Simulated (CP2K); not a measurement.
A self-consistent single point with CP2K of simple cubic Se (not its ambient phase) with every second layer taken out, which leaves flat square sheets of Se (1 atom in the cell).

Computed with LDA (Pade form), GPW, DZVP-MOLOPT-SR-GTH basis, GTH-PADE potentials (GTH_POTENTIALS) in CP2K.

The change in words: 2 x 1 x 1 supercell, one Se atom taken out, nothing relaxed; KPOINTS/SCHEME: MONKHORST-PACK 8 8 8 → MONKHORST-PACK 4 8 8. Reference geometry:
```
CELL_PARAMETERS angstrom
      2.80213     0.00000     0.00000
      0.00000     2.80213     0.00000
      0.00000     0.00000     2.80213
ATOMIC_POSITIONS crystal
  Se 0.00000 0.00000 0.00000
```

Reference input (self-consistent single point, DFT LDA (Pade form), GPW, DZVP-MOLOPT-SR-GTH basis, GTH-PADE potentials (GTH_POTENTIALS)): CUTOFF = 400 Ry; REL_CUTOFF = 50 Ry; SMEAR/METHOD = GAUSSIAN; SIGMA = 0.1 eV; KPOINTS/SCHEME = MONKHORST-PACK 8 8 8; GAMMA_CENTERED = T; XC_FUNCTIONAL = PADE; Se/BASIS_SET = DZVP-MOLOPT-SR-GTH-q6; Se/POTENTIAL = GTH-PADE-q6; METHOD = GPW; EPS_DEFAULT = 1e-10; NGRIDS = 4. This run's input differs from it in these lines:

```diff
@@ -39,3 +39,3 @@
     &KPOINTS
-      SCHEME MONKHORST-PACK 8 8 8
+      SCHEME MONKHORST-PACK 4 8 8
       GAMMA_CENTERED T
@@ -63,3 +63,3 @@
     &CELL
-      A 2.80212800 0.00000000 0.00000000
+      A 5.60425600 0.00000000 0.00000000
       B 0.00000000 2.80212800 0.00000000
@@ -69,3 +69,3 @@
     &COORD
-      Se       0.00000000     0.00000000     0.00000000
+      Se       2.80212800     0.00000000     0.00000000
     &END COORD
```

Log, with long lists cut:

```
 SCF WAVEFUNCTION OPTIMIZATION

  Step     Update method      Time    Convergence         Total energy    Change
     1 NoMix/Diag. 0.20E+00      -     0.43932799        -9.4614246289 -9.46E+00
     2 Broy./Diag. 0.20E+00      -     0.01798679        -9.6024222342 -1.41E-01
     3 Broy./Diag. 0.20E+00      -     0.03172194        -9.5166422610  8.58E-02
     4 Broy./Diag. 0.20E+00      -     0.00418065        -9.4732293641  4.34E-02
     5 Broy./Diag. 0.20E+00      -     0.00093282        -9.4685506083  4.68E-03
     6 Broy./Diag. 0.20E+00      -     0.00031995        -9.4687457755 -1.95E-04
   [... 3 lines left out ...]
    10 Broy./Diag. 0.20E+00      -     0.00000313        -9.4690096488  1.30E-06
    11 Broy./Diag. 0.20E+00      -     0.00000077        -9.4690140796 -4.43E-06
    12 Broy./Diag. 0.20E+00      -     0.00000083        -9.4690127356  1.34E-06
    13 Broy./Diag. 0.20E+00      -     0.00000002        -9.4690122569  4.79E-07
  *** SCF run converged in    13 steps ***

  Overlap energy of the core charge distribution:               0.00000000000287
  Self energy of the core charge distribution:                -19.91257353697964
  Core Hamiltonian energy:                                      4.26661968707218
  Hartree energy:                                               8.15511296397890
  Exchange-correlation energy:                                 -1.97805319842147
  Smearing free energy correction:                             -0.00011817253784
  Fermi energy:                                                -0.02928488947276

  Total energy:                                                -9.46901225690710
  Total energy (extrapolated to sigma->0):                     -9.46895317063818

   [... lines left out ...]

 STRESS| Analytical stress tensor [bar]
 STRESS|                        x                   y                   z
 STRESS|      x       -1.84801185491E+03   5.08771848062E-06   5.08790811262E-06
 STRESS|      y        5.08771848062E-06  -9.02402075802E+04   8.23574415636E-06
 STRESS|      z        5.08790811262E-06   8.23574415636E-06  -9.02402075802E+04
 STRESS| 1/3 Trace                                            -6.07761423384E+04
```

The run converged in 13 iterations. Against the reference run the free energy rises by 413 meV/atom. In so small a cell this is the cost of doubling the spacing between the layers, not the formation energy of an isolated vacancy.

The starting cell comes from a database of computed structures (which also holds hypothetical and non-ambient phases and stackings), without a prior relaxation at this level. Its lattice was rescaled by up to half a per cent. Values carry the incompleteness of an atom-centred basis.
